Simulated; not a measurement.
Short convergence ladders for a single layer of MoS₂ with vacuum (P-6m2, 3 atoms in the cell)

The mean ε∞ below is that of the whole cell, vacuum included. It depends on the cell's height and is not the dielectric constant of bulk MoS₂.

```
MoS2
1.0
    3.16821     0.00000     0.00000
   -1.58411     2.74375     0.00000
    0.00000     0.00000    17.24793
Mo S
1 2
Direct
  0.00000   0.00000   0.00000
  0.33333   0.66667   0.08949
  0.33333   0.66667   0.91051
```

Base method: LDA (PW92), default PAW files made with PBE (plane waves).

Base settings: basis.ecutwfc = 420 eV; kpoints.mp_grid.grid = 9 9 2; hamiltonian.xc = lda; hamiltonian.pseudopotentials = {kind: paw} (the program's default PAW files); scf.occupations.method = fermi_dirac; scf.occupations.width = 0.02 eV.

The count of work is k-points × plane waves × bands × iterations; it is no time. Core times come from one kind of shared machine, to one figure; runs under 30 s give none.

**Zone-centre phonons against the cutoff**

In this ladder: scf.occupations.method = fixed; scf.occupations.width = default; phonons.method = dfpt; phonons.dielectric = true; phonons.rigid_motions = translations.

The mesh stays at the base's, so the ladder's end is converged at best in this setting alone.

Frequencies are those of the unrelaxed cell, without the LO-TO term of polar crystals.

Only quantities that move along the ladder and can be compared are tabulated.

ε∞ and Born charges come from denser meshes that the program picks itself.

```csv
basis.ecutwfc,highest zone-centre frequency (cm⁻¹),lowest optical frequency (cm⁻¹),largest Born charge (mean of the diagonal) (e),mean ε∞,core time / last (rough)
210 eV,447.2,270.6,0.741,4.441,0.5
250 eV,462.2,280.0,0.768,4.464,0.6
295 eV,468.2,283.9,0.778,4.475,0.5
355 eV,466.9,283.2,0.781,4.478,0.5
420 eV,466.7,283.1,0.781,4.479,0.6
505 eV,466.7,283.1,0.781,4.479,0.7
630 eV,466.7,283.1,0.781,4.479,1
```

Coarsest basis.ecutwfc that holds the largest Born charge (mean of the diagonal) within 0.02 e of the last step, with all finer ones: 250 eV; the step before is off by 0.040 e.

Coarsest basis.ecutwfc that holds the highest zone-centre frequency within 5 cm⁻¹ of the last step, with all finer ones: 250 eV; the step before is off by 20 cm⁻¹.

Coarsest basis.ecutwfc that holds the lowest optical frequency within 10 cm⁻¹ of the last step, with all finer ones: 250 eV; the step before is off by 13 cm⁻¹.

**The dielectric constant against the mesh**

In this ladder: scf.occupations.method = fixed; scf.occupations.width = default; dielectric = true; dielectric.field_mesh = kpoints.

Only quantities that move along the ladder and can be compared are tabulated.

| kpoints.mp_grid.grid | largest Born charge (mean of the diagonal) (e) | mean ε∞ | core time / last (rough) |
|---|---|---|---|
| 3 3 1 | 0.876 | 4.035 | – |
| 4 4 1 | 0.735 | 4.188 | – |
| 5 5 1 | 0.756 | 4.296 | – |
| 7 7 2 | 0.772 | 4.416 | 0.06 |
| 11 11 2 | 0.780 | 4.472 | 0.1 |
| 22 22 4 | 0.780 | 4.478 | 1 |

Coarsest kpoints.mp_grid.grid that holds the largest Born charge (mean of the diagonal) within 0.01 e of the last step, with all finer ones: 7 7 2, at about 0.06 of the last step's time; the step before is off by 0.024 e.

Coarsest kpoints.mp_grid.grid that holds the mean ε∞ within 0.1 of the last step, with all finer ones: 7 7 2, at about 0.06 of the last step's time; the step before is off by 0.18.

**The size of the supercell around a displaced atom**

On MoS₂ (P-6m2, 6 atoms in the cell), and larger cells.

Steps: 2 x 1 x 1 supercell, one Mo atom moved by 0.02 angstrom along z; 2 x 2 x 1 supercell, one Mo atom moved by 0.02 angstrom along z; and so on, with the mesh thinned in proportion.

Only quantities that move along the ladder and can be compared are tabulated.

| atoms | largest change of a force by the displacement (eV/Å) | count of work / last | core time / last (rough) |
|---|---|---|---|
| 6 | 0.5650 | 0.47 | 0.4 |
| 12 | 0.5396 | 0.41 | 0.3 |
| 24 | 0.5395 | 1.0 | 1 |

Smallest size that holds the largest change of a force by the displacement within 0.001 eV/Å of the last step, with all finer ones: 12, at 0.41 of the last step's count of work and about 0.3 of the last step's time; the step before is off by 0.026 eV/Å.

On the base run: the starting cell comes from a database of computed structures (which also holds hypothetical and non-ambient phases and stackings), without a prior relaxation at this level. Its lattice was rescaled by up to half a per cent.

Left out of this page: 1 run of the series stopped by limits of time or memory.

Keys are those of the program.
